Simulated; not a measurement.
Related cells compared by their work function (top / bottom face where they differ).

Cell A: a slab of Ru (hcp, P6₃/mmc) cut along (0001), 92 atoms, oblique cell of 16.33 × 8.17 Å (115.5 Å²), symmetry Pm within 0.02 Å, 13.8 Å thick under 16 Å of vacuum, in-plane vectors held at the crystal's; planes from bottom to top: Ru18 × 4 | Ru9 × 2 | N × 2; added, foreign or displaced atoms, above the top plane: N2 bound through N to 1 Ru at 1.92 Å; spin state with PBE: run without spin, k-point mesh 3×5×1.
```
Ru45N
1.0
   16.33162     0.00000     0.00000
    4.08290     7.07180     0.00000
    0.00000     0.00000    29.87236
Ru N
90 2
Direct
  0.94494   0.22174   0.27085
  0.11059   0.22275   0.27075
  0.27866   0.22133   0.27066
  0.44500   0.22166   0.27062
  0.61271   0.22062   0.27099
  0.77867   0.22127   0.27104
  0.94494   0.55505   0.27085
  0.11064   0.55603   0.27077
  0.27854   0.55480   0.27067
  0.44500   0.55502   0.27062
  0.61273   0.55391   0.27099
  0.77879   0.55455   0.27102
  0.94502   0.88831   0.27086
  0.11064   0.88936   0.27077
  0.27866   0.88802   0.27066
  0.44493   0.88840   0.27064
  0.61273   0.88731   0.27099
  0.77867   0.88807   0.27104
  0.00015   0.99970   0.34001
  0.16706   0.99954   0.33991
  0.33422   0.99912   0.33928
  0.50105   0.99897   0.34048
  0.66724   0.99944   0.34036
  0.83409   0.99924   0.34074
  0.00016   0.33317   0.33989
  0.16706   0.33301   0.33991
  0.33426   0.33240   0.33926
  0.50104   0.33229   0.34046
  0.66724   0.33274   0.34036
  0.83391   0.33278   0.34074
  0.00015   0.66667   0.34001
  0.16706   0.66627   0.33997
  0.33426   0.66575   0.33926
  0.50105   0.66561   0.34048
  0.66724   0.66609   0.34033
  0.83391   0.66607   0.34074
  0.94497   0.22206   0.41264
  0.11008   0.22325   0.41163
  0.27834   0.22178   0.41123
  0.44557   0.22104   0.41165
  0.61171   0.22163   0.41271
  0.77849   0.22149   0.41302
  0.94497   0.55467   0.41264
  0.11010   0.55629   0.41182
  0.27869   0.55465   0.41126
  0.44557   0.55448   0.41165
  0.61178   0.55493   0.41267
  0.77835   0.55498   0.41304
  0.94505   0.88829   0.41292
  0.11010   0.89018   0.41182
  0.27834   0.88821   0.41123
  0.44558   0.88775   0.41168
  0.61178   0.88818   0.41267
  0.77849   0.88819   0.41302
  0.99596   0.00423   0.48464
  0.16677   0.00005   0.48288
  0.33304   0.00030   0.48293
  0.50418   0.99575   0.48532
  0.66690   0.99972   0.48243
  0.83356   0.99977   0.48230
  0.99711   0.33623   0.48451
  0.16677   0.33308   0.48288
  0.33378   0.33265   0.48320
  0.50395   0.32938   0.48540
  0.66690   0.33314   0.48243
  0.83386   0.33303   0.48229
  0.99596   0.67053   0.48464
  0.16736   0.66598   0.48257
  0.33378   0.66645   0.48320
  0.50418   0.66257   0.48532
  0.66684   0.66649   0.48243
  0.83386   0.66592   0.48229
  0.11044   0.22290   0.55405
  0.27750   0.22237   0.55460
  0.43913   0.22676   0.55275
  0.11258   0.55593   0.55336
  0.27873   0.55460   0.55458
  0.43913   0.56164   0.55275
  0.11258   0.88559   0.55336
  0.27750   0.88931   0.55460
  0.43920   0.89413   0.55244
  0.01206   0.98469   0.61772
  0.16779   0.99794   0.62273
  0.32911   0.00422   0.62270
  0.01897   0.31436   0.63515
  0.16779   0.33314   0.62273
  0.32734   0.33763   0.62341
  0.01206   0.65785   0.61772
  0.16750   0.66583   0.62257
  0.32734   0.67435   0.62341
  0.98324   0.35009   0.69732
  0.96434   0.36899   0.73396
```

Cell B: a slab of Ru (hcp, P6₃/mmc) cut along (0001), 93 atoms, oblique cell of 16.33 × 8.17 Å (115.5 Å²), symmetry Pm within 0.02 Å, 13.7 Å thick under 16 Å of vacuum, in-plane vectors held at the crystal's; planes from bottom to top: Ru18 × 4 | Ru9 | Ba | Ru9 | N × 2; added, foreign or displaced atoms, above the top plane and within the planes: a Ba atom on the lower terrace, beside the step that the half-filled Ru9 planes form; N2 bound through N to 1 Ru at 1.92 Å; spin state with PBE: run without spin, k-point mesh 3×5×1.
```
CELL_PARAMETERS angstrom
     16.33162     0.00000     0.00000
      4.08290     7.07180     0.00000
      0.00000     0.00000    29.87236
ATOMIC_POSITIONS crystal
  Ru 0.94474 0.22196 0.27134
  Ru 0.11049 0.22285 0.27130
  Ru 0.27852 0.22148 0.27132
  Ru 0.44485 0.22160 0.27125
  Ru 0.61226 0.22107 0.27161
  Ru 0.77837 0.22155 0.27157
  Ru 0.94474 0.55523 0.27134
  Ru 0.11053 0.55624 0.27131
  Ru 0.27836 0.55497 0.27133
  Ru 0.44485 0.55537 0.27125
  Ru 0.61223 0.55438 0.27150
  Ru 0.77856 0.55477 0.27145
  Ru 0.94486 0.88848 0.27135
  Ru 0.11053 0.88936 0.27131
  Ru 0.27852 0.88814 0.27132
  Ru 0.44476 0.88857 0.27125
  Ru 0.61223 0.88784 0.27150
  Ru 0.77837 0.88837 0.27157
  Ru 0.99997 0.99995 0.34051
  Ru 0.16688 0.99971 0.34046
  Ru 0.33405 0.99929 0.33998
  Ru 0.50060 0.99945 0.34112
  Ru 0.66710 0.99946 0.34092
  Ru 0.83399 0.99934 0.34130
  Ru 0.99994 0.33339 0.34036
  Ru 0.16688 0.33321 0.34046
  Ru 0.33407 0.33258 0.33992
  Ru 0.50060 0.33273 0.34113
  Ru 0.66710 0.33301 0.34092
  Ru 0.83376 0.33308 0.34124
  Ru 0.99997 0.66677 0.34051
  Ru 0.16684 0.66649 0.34054
  Ru 0.33407 0.66595 0.33992
  Ru 0.50060 0.66602 0.34112
  Ru 0.66716 0.66618 0.34078
  Ru 0.83376 0.66607 0.34124
  Ru 0.94496 0.22232 0.41311
  Ru 0.10963 0.22371 0.41216
  Ru 0.27813 0.22194 0.41196
  Ru 0.44535 0.22090 0.41252
  Ru 0.61138 0.22195 0.41299
  Ru 0.77841 0.22129 0.41331
  Ru 0.94496 0.55443 0.41311
  Ru 0.10970 0.55673 0.41240
  Ru 0.27849 0.55484 0.41200
  Ru 0.44535 0.55506 0.41252
  Ru 0.61115 0.55570 0.41282
  Ru 0.77803 0.55530 0.41358
  Ru 0.94507 0.88826 0.41329
  Ru 0.10970 0.89053 0.41240
  Ru 0.27813 0.88847 0.41196
  Ru 0.44545 0.88789 0.41263
  Ru 0.61115 0.88867 0.41282
  Ru 0.77841 0.88855 0.41331
  Ru 0.99505 0.00523 0.48527
  Ru 0.16608 0.00068 0.48329
  Ru 0.33271 0.00062 0.48374
  Ru 0.50432 0.99597 0.48646
  Ru 0.66786 0.99590 0.48268
  Ru 0.83274 0.00060 0.48324
  Ru 0.99690 0.33643 0.48507
  Ru 0.16608 0.33384 0.48329
  Ru 0.33337 0.33312 0.48371
  Ru 0.50347 0.32986 0.48609
  Ru 0.66786 0.33504 0.48268
  Ru 0.83304 0.33318 0.48292
  Ru 0.99505 0.67134 0.48527
  Ru 0.16688 0.66645 0.48302
  Ru 0.33337 0.66680 0.48371
  Ru 0.50432 0.66206 0.48646
  Ru 0.66672 0.66662 0.48309
  Ru 0.83304 0.66741 0.48292
  Ru 0.11009 0.22324 0.55437
  Ru 0.27598 0.22361 0.55519
  Ru 0.43850 0.22739 0.55415
  Ru 0.11205 0.55659 0.55373
  Ru 0.27762 0.55571 0.55519
  Ru 0.43850 0.56228 0.55415
  Ru 0.11205 0.88597 0.55373
  Ru 0.27598 0.89109 0.55519
  Ru 0.43857 0.89476 0.55353
  Ru 0.00932 0.98562 0.61661
  Ru 0.16653 0.99981 0.62351
  Ru 0.32699 0.00634 0.62338
  Ru 0.01534 0.31799 0.63363
  Ru 0.16653 0.33379 0.62351
  Ru 0.32609 0.33946 0.62400
  Ru 0.00932 0.66240 0.61661
  Ru 0.16652 0.66681 0.62329
  Ru 0.32609 0.67504 0.62400
  N  0.97284 0.36049 0.69468
  N  0.94958 0.38375 0.73083
  Ba 0.65491 0.17843 0.58039
```

Cell C: a slab of composition BaRu90N2O built on Ru (hcp, P6₃/mmc) (0001), with 82 atoms on that crystal's sites, 94 atoms, oblique cell of 16.33 × 8.17 Å (115.5 Å²), symmetry P1 within 0.02 Å, 13.8 Å thick under 16 Å of vacuum, in-plane vectors held at the crystal's; planes from bottom to top: Ru18 × 4 | O | Ru9 | Ba | Ru9 | N × 2; foreign atoms: N2 bound through N to 1 Ru at 1.92 Å; Ba and O next to each other on the lower terrace, beside the step that the half-filled Ru9 planes form, with Ba 3.22–3.24 Å from 2 Ru and O bound in a hollow between Ru atoms of the terrace; spin state with PBE: run without spin, k-point mesh 3×5×1.
```yaml
crystal:
  lattice:
    - [16.33162, 0.00000, 0.00000]
    - [4.08290, 7.07180, 0.00000]
    - [0.00000, 0.00000, 29.87236]
  atoms:
    - { symbol: Ru, position: [0.94259, 0.22437, 0.27175] }
    - { symbol: Ru, position: [0.10825, 0.22591, 0.27169] }
    - { symbol: Ru, position: [0.27631, 0.22409, 0.27158] }
    - { symbol: Ru, position: [0.44273, 0.22448, 0.27135] }
    - { symbol: Ru, position: [0.61059, 0.22279, 0.27172] }
    - { symbol: Ru, position: [0.77664, 0.22357, 0.27160] }
    - { symbol: Ru, position: [0.94302, 0.55739, 0.27189] }
    - { symbol: Ru, position: [0.10839, 0.55840, 0.27171] }
    - { symbol: Ru, position: [0.27617, 0.55771, 0.27158] }
    - { symbol: Ru, position: [0.44251, 0.55807, 0.27136] }
    - { symbol: Ru, position: [0.61043, 0.55688, 0.27165] }
    - { symbol: Ru, position: [0.77670, 0.55720, 0.27173] }
    - { symbol: Ru, position: [0.94278, 0.89127, 0.27176] }
    - { symbol: Ru, position: [0.10884, 0.89151, 0.27159] }
    - { symbol: Ru, position: [0.27632, 0.89062, 0.27155] }
    - { symbol: Ru, position: [0.44263, 0.89082, 0.27133] }
    - { symbol: Ru, position: [0.61002, 0.89063, 0.27142] }
    - { symbol: Ru, position: [0.77659, 0.89065, 0.27181] }
    - { symbol: Ru, position: [0.99790, 0.00243, 0.34039] }
    - { symbol: Ru, position: [0.16481, 0.00221, 0.34080] }
    - { symbol: Ru, position: [0.33189, 0.00184, 0.34013] }
    - { symbol: Ru, position: [0.49850, 0.00195, 0.34107] }
    - { symbol: Ru, position: [0.66513, 0.00205, 0.34048] }
    - { symbol: Ru, position: [0.83197, 0.00153, 0.34147] }
    - { symbol: Ru, position: [0.99793, 0.33562, 0.34109] }
    - { symbol: Ru, position: [0.16473, 0.33574, 0.34081] }
    - { symbol: Ru, position: [0.33199, 0.33515, 0.34010] }
    - { symbol: Ru, position: [0.49879, 0.33486, 0.34133] }
    - { symbol: Ru, position: [0.66487, 0.33567, 0.34088] }
    - { symbol: Ru, position: [0.83184, 0.33568, 0.34141] }
    - { symbol: Ru, position: [0.99792, 0.66944, 0.34123] }
    - { symbol: Ru, position: [0.16477, 0.66902, 0.34089] }
    - { symbol: Ru, position: [0.33207, 0.66836, 0.34010] }
    - { symbol: Ru, position: [0.49870, 0.66831, 0.34133] }
    - { symbol: Ru, position: [0.66522, 0.66844, 0.34038] }
    - { symbol: Ru, position: [0.83131, 0.66898, 0.34205] }
    - { symbol: Ru, position: [0.94200, 0.22573, 0.41382] }
    - { symbol: Ru, position: [0.10786, 0.22596, 0.41268] }
    - { symbol: Ru, position: [0.27596, 0.22458, 0.41219] }
    - { symbol: Ru, position: [0.44330, 0.22345, 0.41251] }
    - { symbol: Ru, position: [0.60960, 0.22519, 0.41346] }
    - { symbol: Ru, position: [0.77654, 0.22407, 0.41215] }
    - { symbol: Ru, position: [0.94305, 0.55684, 0.41356] }
    - { symbol: Ru, position: [0.10790, 0.55882, 0.41289] }
    - { symbol: Ru, position: [0.27633, 0.55746, 0.41222] }
    - { symbol: Ru, position: [0.44313, 0.55740, 0.41251] }
    - { symbol: Ru, position: [0.60926, 0.55757, 0.41316] }
    - { symbol: Ru, position: [0.77646, 0.55590, 0.41428] }
    - { symbol: Ru, position: [0.94220, 0.89159, 0.41392] }
    - { symbol: Ru, position: [0.10792, 0.89280, 0.41269] }
    - { symbol: Ru, position: [0.27599, 0.89097, 0.41222] }
    - { symbol: Ru, position: [0.44310, 0.89056, 0.41253] }
    - { symbol: Ru, position: [0.60881, 0.89149, 0.41240] }
    - { symbol: Ru, position: [0.77674, 0.89172, 0.41410] }
    - { symbol: Ru, position: [0.99856, 0.00210, 0.48442] }
    - { symbol: Ru, position: [0.16446, 0.00242, 0.48379] }
    - { symbol: Ru, position: [0.33084, 0.00301, 0.48387] }
    - { symbol: Ru, position: [0.50166, 0.99856, 0.48604] }
    - { symbol: Ru, position: [0.66356, 0.99713, 0.48246] }
    - { symbol: Ru, position: [0.83247, 0.99619, 0.48554] }
    - { symbol: Ru, position: [0.99373, 0.33916, 0.48583] }
    - { symbol: Ru, position: [0.16454, 0.33581, 0.48372] }
    - { symbol: Ru, position: [0.33140, 0.33534, 0.48387] }
    - { symbol: Ru, position: [0.50223, 0.33185, 0.48638] }
    - { symbol: Ru, position: [0.66262, 0.33999, 0.48359] }
    - { symbol: Ru, position: [0.83280, 0.33774, 0.48539] }
    - { symbol: Ru, position: [0.99263, 0.67509, 0.48582] }
    - { symbol: Ru, position: [0.16509, 0.66881, 0.48351] }
    - { symbol: Ru, position: [0.33155, 0.66905, 0.48397] }
    - { symbol: Ru, position: [0.50234, 0.66420, 0.48599] }
    - { symbol: Ru, position: [0.66289, 0.67603, 0.48270] }
    - { symbol: Ru, position: [0.83137, 0.66866, 0.48338] }
    - { symbol: Ru, position: [0.10910, 0.22508, 0.55496] }
    - { symbol: Ru, position: [0.27533, 0.22463, 0.55528] }
    - { symbol: Ru, position: [0.43797, 0.22859, 0.55395] }
    - { symbol: Ru, position: [0.11114, 0.55752, 0.55438] }
    - { symbol: Ru, position: [0.27691, 0.55702, 0.55537] }
    - { symbol: Ru, position: [0.43769, 0.56340, 0.55420] }
    - { symbol: Ru, position: [0.11031, 0.88785, 0.55477] }
    - { symbol: Ru, position: [0.27498, 0.89213, 0.55544] }
    - { symbol: Ru, position: [0.43767, 0.89553, 0.55344] }
    - { symbol: Ru, position: [0.01071, 0.98194, 0.61926] }
    - { symbol: Ru, position: [0.16620, 0.00051, 0.62401] }
    - { symbol: Ru, position: [0.32709, 0.00632, 0.62343] }
    - { symbol: Ru, position: [0.01636, 0.32088, 0.63534] }
    - { symbol: Ru, position: [0.16743, 0.33305, 0.62399] }
    - { symbol: Ru, position: [0.32677, 0.33887, 0.62397] }
    - { symbol: Ru, position: [0.01017, 0.66066, 0.61805] }
    - { symbol: Ru, position: [0.16722, 0.66649, 0.62388] }
    - { symbol: Ru, position: [0.32600, 0.67581, 0.62420] }
    - { symbol: N, position: [0.97799, 0.35734, 0.69691] }
    - { symbol: N, position: [0.95765, 0.37683, 0.73345] }
    - { symbol: Ba, position: [0.67078, 0.15318, 0.58050] }
    - { symbol: O, position: [0.77333, 0.22562, 0.52865] }
```

All numbers come from an electronic-structure code, plane waves with PAW, the program's default PAW set, cutoff 420 eV, 500 eV for r2SCAN. The structures are at rest with PBE, within the held lattices; other levels are single points on them. Neutral cells; Fermi-Dirac smearing of at most 0.10 eV in the solids, energies taken to zero width. The lattices are those relaxed with PBE or held as stated, so at other levels the solids can be strained, which adds to the spread. Larger cells are relaxed from a start prepared with the learned potential CHGNet, on a coarser mesh till forces fall under 0.03 eV/Å, which some starts already meet. The structures are the rest points that the relaxations reached, not proven lowest. The runs are scalar-relativistic, without spin-orbit coupling. The d electrons get no Hubbard U. Values are for these cell sizes. A dispersion term ran beside these levels; it doesn't touch the electrons. Vacuum level less Fermi level; the slabs are metallic.

Q: Predict the work function (top / bottom face where they differ) (eV) of each cell with r2SCAN.

A: 
| system | r2SCAN |
|---|---|
| A | 4.81 / 5.00 |
| B | 4.46 / 5.00 |
| C | 4.46 / 5.00 |

With r2SCAN the top face's value is lowest for B and C and highest for A.

Q: Does the picture change with the functional?

A: 
```json
[
 {"system": "A", "PBE": "4.84 / 4.99"},
 {"system": "B", "PBE": "4.50 / 4.99"},
 {"system": "C", "PBE": "4.50 / 4.99"}
]
```

With PBE the top face's value is lowest for B and C and highest for A.
